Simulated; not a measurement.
# A computed series for TiPbO3: pressure series

Take TiPbO3 in the cubic perovskite structure (space group Pm-3m, No. 221; a = 3.966 Å) as the base.

Cell and atoms are relaxed at each pressure.

Level of theory: PBE (plane waves to 420 eV, PAW, no spin-orbit coupling).

```json
[
 {"P (GPa)": "-2.00", "V (Å³/atom)": "12.630"},
 {"P (GPa)": "-1.00", "V (Å³/atom)": "12.554"},
 {"P (GPa)": "3.00", "V (Å³/atom)": "12.274"},
 {"P (GPa)": "15.00", "V (Å³/atom)": "11.596"},
 {"P (GPa)": "30.00", "V (Å³/atom)": "10.961"},
 {"P (GPa)": "50.00", "V (Å³/atom)": "10.324"},
 {"P (GPa)": "75.00", "V (Å³/atom)": "9.724"},
 {"P (GPa)": "100.00", "V (Å³/atom)": "9.256"}
]
```

A third-order Birch–Murnaghan fit to these points gives V₀ = 12.48 Å³/atom, B₀ = 175 GPa and B₀′ = 4.3. At P = 100 GPa the volume is 74.2 % of V₀.

Relaxations can't break the symmetry they start with, and stability was not tested. At room temperature and ambient pressure the real material (PbTiO3) is a tetragonal ferroelectric; the cubic phase is its high-temperature form, held here by symmetry. At high pressure it may take other phases. Run without spin polarisation: TiPbO3.

The program is a quantum-chemistry and plane-wave code.
